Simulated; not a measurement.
A structure of antipolar orthorhombic HfO2 with Ba and one O vacancy, 48 sites off equilibrium:

```
CELL_PARAMETERS angstrom
     10.21160     0.00000     0.00000
      0.00000    10.09349     0.00000
      0.00000     0.00000     5.26872
ATOMIC_POSITIONS crystal
  Ba 0.36243 0.12433 0.51819
  Hf 0.87235 0.11704 0.46686
  Hf 0.10378 0.86700 0.49731
  Hf 0.61770 0.87707 0.54398
  Hf 0.37683 0.86556 0.99856
  Hf 0.87105 0.88876 0.96708
  Hf 0.11507 0.12648 0.05270
  Hf 0.62662 0.10465 0.04630
  Hf 0.12400 0.40012 0.53664
  Hf 0.62940 0.37813 0.54223
  Hf 0.37489 0.60036 0.47455
  Hf 0.86562 0.61379 0.46765
  Hf 0.12071 0.62435 0.02870
  Hf 0.62471 0.61034 0.03883
  Hf 0.37536 0.38817 0.96143
  Hf 0.87951 0.38432 0.96467
  O  0.50224 0.46921 0.26505
  O  0.99840 0.48769 0.25710
  O  0.99585 0.53039 0.74223
  O  0.50387 0.51846 0.75232
  O  0.24340 0.55013 0.76053
  O  0.75012 0.51803 0.76168
  O  0.24372 0.48102 0.21492
  O  0.75133 0.47601 0.23861
  O  0.75287 0.02040 0.74001
  O  0.23278 0.96776 0.23091
  O  0.75060 0.97488 0.26354
  O  0.99006 0.98661 0.24515
  O  0.50469 0.95962 0.26061
  O  0.50432 0.99155 0.80899
  O  0.01706 0.02396 0.75298
  O  0.31670 0.35541 0.59562
  O  0.81833 0.29294 0.62564
  O  0.19544 0.70975 0.35381
  O  0.68717 0.70574 0.38096
  O  0.44152 0.69810 0.13792
  O  0.94684 0.72631 0.14661
  O  0.06256 0.29947 0.86870
  O  0.55499 0.27496 0.86305
  O  0.06968 0.21916 0.38242
  O  0.59484 0.20742 0.36599
  O  0.43855 0.77490 0.63796
  O  0.93125 0.78819 0.63043
  O  0.18676 0.80932 0.84357
  O  0.69525 0.78205 0.88457
  O  0.30005 0.20277 0.02744
  O  0.82994 0.20478 0.11651
```

The numbers are results of PBE (plane waves to 420 eV, PAW), not measurements. No spin–orbit coupling. Its k-point mesh 2×2×4, Fermi–Dirac width 0.01 eV.

### Question
What forces act on the atoms (eV/Å, in the order given), and what is the pressure?

### Answer
```
atom      Fx      Fy      Fz
----  ------  ------  ------
Ba1    0.141   0.032  -0.077
Hf2    0.031   0.082   0.122
Hf3   -0.093  -0.190  -0.036
Hf4    0.097   0.104   0.086
Hf5    0.056  -0.142   0.071
Hf6    0.151  -0.013  -0.017
Hf7   -0.047   0.260   0.304
Hf8   -0.138  -0.098  -0.032
Hf9   -0.045   0.077  -0.090
Hf10  -0.112   0.009   0.030
Hf11  -0.038  -0.122  -0.044
Hf12   0.208  -0.063  -0.082
Hf13   0.035  -0.025   0.005
Hf14   0.167   0.024  -0.075
Hf15  -0.265  -0.018   0.109
Hf16  -0.041  -0.074   0.048
O17    0.059  -0.124   0.051
O18   -0.100  -0.035   0.019
O19   -0.032   0.100  -0.095
O20    0.134   0.074  -0.004
O21   -0.145   0.316   0.170
O22    0.012   0.107   0.125
O23   -0.032  -0.019   0.081
O24   -0.036  -0.110  -0.049
O25   -0.101   0.093  -0.049
O26    0.041   0.056   0.126
O27    0.004  -0.182   0.122
O28    0.074  -0.036  -0.117
O29   -0.116   0.172   0.090
O30   -0.124   0.344  -0.197
O31    0.121   0.131  -0.157
O32    0.338  -0.779  -0.313
O33   -0.004   0.030   0.026
O34    0.123   0.073   0.058
O35   -0.105  -0.036  -0.067
O36   -0.066   0.064  -0.045
O37   -0.094  -0.028   0.076
O38    0.132  -0.090  -0.072
O39    0.019   0.053  -0.089
O40   -0.002  -0.051  -0.017
O41   -0.172  -0.058   0.002
O42   -0.084  -0.056   0.082
O43   -0.081   0.007   0.037
O44    0.127   0.271  -0.172
O45    0.048  -0.058   0.036
O46    0.053  -0.126   0.010
O47   -0.102   0.054   0.012
```

Pressure: 5.78 GPa.
